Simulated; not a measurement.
Space group P6₃mc (No. 186); a = b = 4.1868 Å, c = 6.8977 Å, α = β = 90.00°, γ = 120.00°

```csv
atom,site,symmetry,x,y,z
Cu,2b,3m.,0.3333,0.6667,0.3737
I,2b,3m.,0.3333,0.6667,0.0013
```

Levels: band masses from the program with PBEsol with spin-orbit coupling, rigid bands; dielectric response from LDA.

Q: How strongly do carriers couple to polar optical modes here, and what mobility does that allow at 300 K?

A: electrons: mass 0.151 mₑ, α = 0.150, about 1840 cm²/(V·s) by the iterated Boltzmann equation for weak coupling (ε∞ 6.7, static ε 7.4, LO 21 meV).

Model: isotropic Fröhlich coupling of one parabolic band to one effective longitudinal optical (LO) phonon, from the dielectric constants and phonon modes at the zone centre, chosen so that α equals the sum over the polar modes. Acoustic, nonpolar, intervalley and impurity scattering are left out, and they lower the mobility further; with several valleys or bands the averaged mass is a rough stand-in. Semilocal functionals tend to overestimate ε∞, which makes α low and the mobility high.

Formula and space group known from diffraction (Crystallography Open Database), not checked to be the room-temperature form: CuI (P6_3mc).
